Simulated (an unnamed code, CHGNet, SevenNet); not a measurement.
LiNbO3 (R-3c, No. 167, 10 atoms in the cell; start mp-552588; high-temperature phase): properties by level of theory

```json
[
 {"level (code)": "CHGNet 0.3.0", "equilibrium lattice constant a (Å)": "5.260", "c axis length (Å)": "(withheld)"},
 {"level (code)": "SevenNet-0", "equilibrium lattice constant a (Å)": "5.273", "c axis length (Å)": "13.900"},
 {"level (code)": "SevenNet-l3i5", "equilibrium lattice constant a (Å)": "5.270", "c axis length (Å)": "13.902"},
 {"level (code)": "r²SCAN (unnamed code)", "equilibrium lattice constant a (Å)": "5.184", "c axis length (Å)": "13.688"},
 {"level (code)": "r²SCAN-D4 (unnamed code)", "equilibrium lattice constant a (Å)": "(withheld)", "c axis length (Å)": "(withheld)"}
]
```

Q: Complete the blanks.

A: 
- CHGNet 0.3.0, c axis length (Å): 13.981
- r²SCAN-D4 (unnamed code), equilibrium lattice constant a (Å): 5.172
- r²SCAN-D4 (unnamed code), c axis length (Å): 13.666

Caveats: the relaxation could not lower the start's symmetry, so the cell can be a saddle point above a distorted one (CHGNet 0.3.0, SevenNet-0, SevenNet-l3i5, r²SCAN, r²SCAN-D4). The unnamed code's density-functional and Hartree–Fock values are scalar-relativistic unless marked +SOC, with PAW data made under PBE.

Static lattice: no zero-point or thermal effects.

A start named mp-… is a Materials Project structure, which need not be a measured phase.
